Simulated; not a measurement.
Effect of isotropic strain −2.65 % on BN

Base system: BN in the zinc blende structure (space group F-43m, No. 216; a = 3.6097 Å).

Now apply this change: an isotropic linear strain of −2.65 %; the atoms relax in the strained cell.

Method: r2SCAN, no spin-orbit coupling. Γ-centred 16×16×16 mesh, Fermi–Dirac width 0.05 eV.

- Volume per atom: 5.42 Å³ (base 5.88 Å³)
- Space group: F-43m (No. 216) (base F-43m (No. 216))
- Shortest interatomic distance: 1.522 Å (base 1.563 Å)
- Energy relative to the base (free energy F): +49 meV/atom
- Pressure: 36.54 GPa (base 0.00 GPa)
- Band gap: 5.10 eV (base 5.00 eV)
- Gap character: indirect, Γ → X (base indirect, Γ → X)
- Smallest direct gap: 9.99 eV (base 9.59 eV)
- Mean gap deformation potential ΔEg/Δln V: -1.2 eV
- Width of the top valence band: 7.30 eV (base 6.70 eV)
- Electron mass: 0.82 mₑ along k, 0.29 mₑ across (at X) (base 0.87 mₑ along k, 0.29 mₑ across (at X))
- Hole mass (degenerate bands, along [100]): 0.49, 0.49, 0.51 mₑ (at Γ) (base 0.48, 0.51, 0.51 mₑ (at Γ))

Final structure:

```yaml
crystal:
  lattice:
    - [0.00000, 1.75704, 1.75704]
    - [1.75704, 0.00000, 1.75704]
    - [1.75704, 1.75704, 0.00000]
  atoms:
    - { symbol: N, position: [0.75000, 0.75000, 0.75000] }
    - { symbol: B, position: [0.00000, 0.00000, 0.00000] }
```

Effective masses come from finite differences of ±0.01 Å⁻¹. Along k means along the line from Γ to the band edge. Whether these cells are dynamically stable was not tested.
